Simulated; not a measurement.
Starting structure for O on the 1x1 (110) surface of zinc-blende InP (cut with top plane In + P), one in a 2x1 cell, started at the site 'bridge In-P (span 5.2 Å)'.

Host crystal: zinc-blende InP, with a band gap (PBE, scalar-relativistic without spin-orbit coupling).

```xyz
21
Lattice="8.4287 0.0000 0.0000 0.0000 5.9600 0.0000 0.0000 0.0000 27.5000" Properties=species:S:1:pos:R:3 pbc="T T T"
In     2.1072     3.2797     9.9715
In     6.3215     3.2797     9.9715
P      0.0000     4.5328     9.3145
P      4.2144     4.5328     9.3145
In     0.0000    -0.1360    11.5677
In     4.2144    -0.1360    11.5677
P      2.1072     1.3599    11.6470
P      6.3215     1.3599    11.6470
In     2.1072     2.8716    13.7501
In     6.3215     2.8716    13.7501
P      0.0000     4.3858    13.7499
P      4.2144     4.3858    13.7499
In     0.0000    -0.1360    15.9322
In     4.2144    -0.1360    15.9322
P      2.1072     1.3598    15.8531
P      6.3215     1.3598    15.8531
In     2.1072     3.2796    17.5286
In     6.3215     3.2796    17.5286
P      0.0000     4.5328    18.1854
P      4.2144     4.5328    18.1854
O      1.0536     0.9262    18.9654
```

These are PBE (plane waves to 420 eV, PAW) values and carry that method's errors.

Model: 21-atom slab, 8.9 Å thick at the start under the adsorbate (thin: gaps and levels are the slab's own), 3x4x1 mesh, Fermi-Dirac 0.01 eV, dipole correction, 8 atoms held, the rest relaxed; no symmetry held; spin-polarised, no spin-orbit, no U, no dispersion correction. Held atoms (counted from 1): 1, 2, 3, 4, 5, 6, 7, 8.

### Question
Which atoms move most when this structure relaxes, how far, and what energy is gained?

### Answer
the energy falls by 3.80 eV. The run ends with a moment of 0.0 μB a cell. At the end it is bonded to P. In PBE it is, or lies within 0.03 eV of, the lowest of the starts that converged. Moves over a fifth of the largest (Å, atoms counted from 1):

| atom | Δx | Δy | Δz |
|---|---|---|---|
| O21 | -1.04 | -1.42 | 0.30 |

Path of the relaxation:

```json
[
 {"step": "1", "E − E_final (eV)": "3.797"},
 {"step": "3", "E − E_final (eV)": "3.284"},
 {"step": "5", "E − E_final (eV)": "2.078"},
 {"step": "7", "E − E_final (eV)": "1.041"},
 {"step": "10", "E − E_final (eV)": "0.205"},
 {"step": "12", "E − E_final (eV)": "0.056"},
 {"step": "14", "E − E_final (eV)": "0.004"},
 {"step": "16", "E − E_final (eV)": "0.000"}
]
```
